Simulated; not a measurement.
Start of a relaxation of MnP-type NiSi (0 1 0) on alpha quartz (1 0 0) (film strained to the substrate, started from cuts of the bulks and a machine-learned relaxation; slabs Si8O18 and Ni12Si12, which can lie off the formulas), prepared with a machine-learned potential:

```yaml
crystal:
  lattice:
    - [5.50951, 0.00000, -0.01099]
    - [0.00000, 5.02113, -0.01904]
    - [-1.42678, -0.92932, 23.91333]
  atoms:
    - { symbol: Si, position: [0.37945, 0.00949, 0.19074] }
    - { symbol: Si, position: [0.01121, 0.67576, 0.10754] }
    - { symbol: Si, position: [0.70550, 0.18438, 0.10682] }
    - { symbol: O, position: [0.07171, 0.65568, 0.04188] }
    - { symbol: O, position: [0.93538, 0.38009, 0.12621] }
    - { symbol: O, position: [0.49392, 0.22805, 0.15086] }
    - { symbol: O, position: [0.22912, 0.78937, 0.15025] }
    - { symbol: O, position: [0.78025, 0.87359, 0.11277] }
    - { symbol: O, position: [0.61725, 0.23793, 0.04282] }
    - { symbol: Si, position: [0.42014, 0.54013, 0.37707] }
    - { symbol: Si, position: [0.05749, 0.24524, 0.28687] }
    - { symbol: Si, position: [0.73013, 0.74820, 0.28260] }
    - { symbol: O, position: [0.21970, 0.18119, 0.23366] }
    - { symbol: O, position: [0.93607, 0.96725, 0.30340] }
    - { symbol: O, position: [0.54955, 0.71953, 0.33254] }
    - { symbol: O, position: [0.21231, 0.36054, 0.34203] }
    - { symbol: O, position: [0.85276, 0.46153, 0.26741] }
    - { symbol: O, position: [0.58655, 0.84609, 0.22601] }
    - { symbol: Si, position: [0.09650, 0.75290, 0.46742] }
    - { symbol: Si, position: [0.76979, 0.24760, 0.46409] }
    - { symbol: O, position: [0.30336, 0.75089, 0.42150] }
    - { symbol: O, position: [0.00660, 0.44698, 0.47052] }
    - { symbol: O, position: [0.62606, 0.25025, 0.52031] }
    - { symbol: O, position: [0.20707, 0.85452, 0.52926] }
    - { symbol: O, position: [0.87558, 0.94912, 0.44763] }
    - { symbol: O, position: [0.60643, 0.33919, 0.40861] }
    - { symbol: Ni, position: [0.57317, 0.42652, 0.59754] }
    - { symbol: Ni, position: [0.71179, 0.92471, 0.60591] }
    - { symbol: Ni, position: [0.10910, 0.97463, 0.66959] }
    - { symbol: Ni, position: [0.23366, 0.48390, 0.66733] }
    - { symbol: Si, position: [0.96835, 0.27296, 0.60315] }
    - { symbol: Si, position: [0.32196, 0.78798, 0.59416] }
    - { symbol: Si, position: [0.51281, 0.15469, 0.67272] }
    - { symbol: Si, position: [0.82206, 0.63517, 0.67079] }
    - { symbol: Ni, position: [0.63384, 0.45960, 0.74616] }
    - { symbol: Ni, position: [0.75866, 0.95992, 0.74530] }
    - { symbol: Ni, position: [0.15409, 0.00018, 0.81183] }
    - { symbol: Ni, position: [0.27620, 0.50060, 0.81314] }
    - { symbol: Si, position: [0.03536, 0.29861, 0.74115] }
    - { symbol: Si, position: [0.35618, 0.79558, 0.74105] }
    - { symbol: Si, position: [0.57176, 0.17975, 0.82068] }
    - { symbol: Si, position: [0.86312, 0.68037, 0.82064] }
    - { symbol: Ni, position: [0.70515, 0.49286, 0.89956] }
    - { symbol: Ni, position: [0.78309, 0.98967, 0.90114] }
    - { symbol: Ni, position: [0.20274, 0.03564, 0.94727] }
    - { symbol: Ni, position: [0.31119, 0.53167, 0.94281] }
    - { symbol: Si, position: [0.06064, 0.30595, 0.88092] }
    - { symbol: Si, position: [0.41230, 0.81889, 0.88044] }
    - { symbol: Si, position: [0.56448, 0.21144, 0.97227] }
    - { symbol: Si, position: [0.97760, 0.70206, 0.97371] }
```

Level of theory: PBE (plane waves to 420 eV, PAW). Spin–orbit coupling is left out; the runs are not spin-polarised. Its k-point mesh 5×5×1, Fermi–Dirac width 0.05 eV.

Held fixed: cell quantities a, b, gamma; free forces relaxed under 0.04 eV/Å.

What does it relax into, and how much energy is released?

The energy falls by 1.074 eV, and the end has space group P1.

```yaml
crystal:
  lattice:
    - [5.50943, 0.00005, -0.03192]
    - [0.00023, 5.02100, 0.04071]
    - [-1.51858, -0.64667, 23.42226]
  atoms:
    - { symbol: Si, position: [0.34656, 0.99700, 0.18655] }
    - { symbol: Si, position: [0.97661, 0.66127, 0.10620] }
    - { symbol: Si, position: [0.69031, 0.16369, 0.10598] }
    - { symbol: O, position: [0.99694, 0.66459, 0.03734] }
    - { symbol: O, position: [0.91662, 0.36120, 0.12576] }
    - { symbol: O, position: [0.46271, 0.21828, 0.14522] }
    - { symbol: O, position: [0.21106, 0.77428, 0.14391] }
    - { symbol: O, position: [0.74929, 0.85337, 0.11841] }
    - { symbol: O, position: [0.64593, 0.20249, 0.03742] }
    - { symbol: Si, position: [0.37892, 0.50952, 0.37769] }
    - { symbol: Si, position: [0.02296, 0.21568, 0.28360] }
    - { symbol: Si, position: [0.69666, 0.72134, 0.28269] }
    - { symbol: O, position: [0.17406, 0.16325, 0.22753] }
    - { symbol: O, position: [0.91061, 0.93363, 0.30197] }
    - { symbol: O, position: [0.52977, 0.69168, 0.33621] }
    - { symbol: O, position: [0.18960, 0.32495, 0.33841] }
    - { symbol: O, position: [0.81109, 0.43256, 0.26631] }
    - { symbol: O, position: [0.54280, 0.83409, 0.22708] }
    - { symbol: Si, position: [0.05610, 0.71814, 0.46986] }
    - { symbol: Si, position: [0.72646, 0.21433, 0.47022] }
    - { symbol: O, position: [0.23904, 0.71520, 0.41863] }
    - { symbol: O, position: [0.96314, 0.41448, 0.47808] }
    - { symbol: O, position: [0.58794, 0.21117, 0.52903] }
    - { symbol: O, position: [0.19747, 0.81997, 0.52966] }
    - { symbol: O, position: [0.82877, 0.91684, 0.45466] }
    - { symbol: O, position: [0.55379, 0.31088, 0.41554] }
    - { symbol: Ni, position: [0.63006, 0.47131, 0.59721] }
    - { symbol: Ni, position: [0.73109, 0.98666, 0.59631] }
    - { symbol: Ni, position: [0.15094, 0.00532, 0.66810] }
    - { symbol: Ni, position: [0.27583, 0.51567, 0.67184] }
    - { symbol: Si, position: [0.02016, 0.32354, 0.60604] }
    - { symbol: Si, position: [0.34304, 0.79632, 0.59315] }
    - { symbol: Si, position: [0.55209, 0.17947, 0.67053] }
    - { symbol: Si, position: [0.85384, 0.69025, 0.66737] }
    - { symbol: Ni, position: [0.67043, 0.49896, 0.74445] }
    - { symbol: Ni, position: [0.79404, 0.99523, 0.74481] }
    - { symbol: Ni, position: [0.18971, 0.02643, 0.81639] }
    - { symbol: Ni, position: [0.31728, 0.52498, 0.81509] }
    - { symbol: Si, position: [0.06767, 0.33033, 0.74258] }
    - { symbol: Si, position: [0.39311, 0.83644, 0.74355] }
    - { symbol: Si, position: [0.60082, 0.19539, 0.81938] }
    - { symbol: Si, position: [0.91008, 0.69499, 0.81935] }
    - { symbol: Ni, position: [0.72538, 0.50815, 0.89623] }
    - { symbol: Ni, position: [0.83121, 0.00897, 0.89671] }
    - { symbol: Ni, position: [0.23190, 0.04568, 0.94993] }
    - { symbol: Ni, position: [0.35701, 0.54873, 0.95045] }
    - { symbol: Si, position: [0.10549, 0.34654, 0.88647] }
    - { symbol: Si, position: [0.44584, 0.84362, 0.88613] }
    - { symbol: Si, position: [0.61013, 0.20162, 0.96678] }
    - { symbol: Si, position: [0.98681, 0.70040, 0.96728] }
```
